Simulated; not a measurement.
Antifluorite K2O was calculated with HSE06-D3(BJ) (PAW).

Run with plane-wave cutoff 460 eV, 8×8×8 k mesh, Fermi–Dirac smearing 0.01 eV, scalar-relativistic PAW data made under PBE.

Computed at the level's own relaxed cell.

```
K2O
1.0
    0.00000     3.11908     3.11908
    3.11908     0.00000     3.11908
    3.11908     3.11908     0.00000
K O
2 1
Direct
  0.25000   0.25000   0.25000
  0.75000   0.75000   0.75000
  0.00000   0.00000   0.00000
```

Problem. List the 11 lowest band energies at Γ above −25 eV (eV, relative to the valence band maximum), grouping those that round alike.

Solution. At Γ: -15.86, -14.03 (×3), -13.18 (×3), -0.61 (×3), 3.40.

Note: the run warned that its exchange threshold was loose for the stress.

The program is an electronic-structure code.
